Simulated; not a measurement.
Base system: ZrSiO4 (space group I4_1/amd, No. 141).

Space group I4₁/amd, origin choice 1 (No. 141); a = b = 6.6238 Å, c = 5.9886 Å, α = β = γ = 90.00°

```tsv
atom	site	symmetry	x	y	z
O	16h	.m.	0.3160	0.0000	0.0709
Si	4b	-4m2	0.0000	0.0000	0.5000
Zr	4a	-4m2	0.0000	0.0000	0.0000
```
(The calculation used a cell of 12 atoms; values per cell refer to that cell.)

All numbers come from r2SCAN, PAW, 500 eV (no spin-orbit coupling).

Base values:

| Item | Result |
|---|---|
| c/a ratio | 0.904 |
| Volume per atom | 10.95 Å³ |
| Gap character | indirect, Γ → P–N (33 % along) |

It is then changed as follows: cell and atoms relaxed at a pressure of 7 GPa.

Problem. Estimate the effect on the c/a ratio.

Solution. The c/a ratio goes up by 0.004, from 0.904 to 0.908.

Problem. What happens to the volume per atom?

Solution. The volume per atom falls by 0.32 Å³, from 10.95 Å³ to 10.63 Å³.

Problem. How does this affect the gap character?

Solution. The gap character remains indirect, Γ → P–N (33 % along).

Problem. What does the calculation give for the mean gap deformation potential ΔEg/Δln V after the change?

Solution. The mean gap deformation potential ΔEg/Δln V is -6.3 eV.

Problem. What happens to the valence-band top at Γ?

Solution. The valence-band top at Γ (three highest levels, from the VBM) is 0.00, -0.54, -0.54 eV.

Load acts through the strain it causes; cell and atoms are relaxed under it. Stability against distortions was not tested. No other phases were tried under pressure.
